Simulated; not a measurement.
```xyz
14
Lattice="4.2721 0.0000 0.0000 -2.1361 3.6997 0.0000 0.0000 0.0000 48.9838" Properties=species:S:1:pos:R:3 pbc="T T T"
Sr     0.0000     0.0000     0.0000
Sr     0.0000     2.4665     3.4988
Sr     0.0000     0.0000     6.9977
Sr     0.0000     2.4665    10.4965
Sr     0.0000     0.0000    13.9954
Sr     0.0000     2.4665    17.4942
Sr     0.0000     4.9330    20.9931
Sr     0.0000     0.0000    24.4919
Sr     0.0000     4.9330    27.9908
Sr     0.0000     0.0000    31.4896
Sr     0.0000     4.9330    34.9885
Sr     0.0000     0.0000    38.4873
Sr     0.0000     4.9330    41.9862
Sr     0.0000     2.4665    45.4850
```

The numbers are results of PBE (plane waves to 420 eV, PAW), not measurements. Scalar-relativistic, without spin–orbit coupling. Its k-point mesh 27×27×3, Fermi–Dirac width 0.1 eV.

Q: This stack holds a planar fault. Which, and at what energy?

A: 2 × I2 fault in 2H of Sr (in a parent form that need not be the stable one), layers hhhhhcchhhhhcc; about -10 mJ/m² each.
